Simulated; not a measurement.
Start of a relaxation of rock salt TaN, (110) cell, strained to GaN (TaN held in this type, which need not be the stable form; held in plane at the lattice of GaN):

```xyz
4
Lattice="3.0181 0.0000 0.0000 0.0000 4.2682 0.0000 0.0000 0.0000 3.1983" Properties=species:S:1:pos:R:3 pbc="T T T"
Ta     0.0000     0.0000     0.0000
N      0.0000     2.1341     0.0000
Ta     1.5091     2.1341     1.5992
N      1.5091     0.0000     1.5992
```

Method: PBE (plane waves to 420 eV, PAW). No spin–orbit coupling; the runs are not spin-polarised. Its k-point mesh 12×9×12, Fermi–Dirac width 0.05 eV.

Held fixed: cell quantities a, b, angles; free forces relaxed under 0.01 eV/Å.

**Question.** What does it relax into, and how much energy is released?

**Answer.** The energy falls by 0.014 eV, and the end has space group Immm, which the start had and the run cannot lower.

```xyz
4
Lattice="3.0181 0.0000 0.0000 0.0000 4.2682 0.0000 0.0000 0.0000 3.2505" Properties=species:S:1:pos:R:3 pbc="T T T"
Ta     0.0000     0.0000     0.0000
N      0.0000     2.1341     0.0000
Ta     1.5090     2.1341     1.6253
N      1.5090     0.0000     1.6253
```
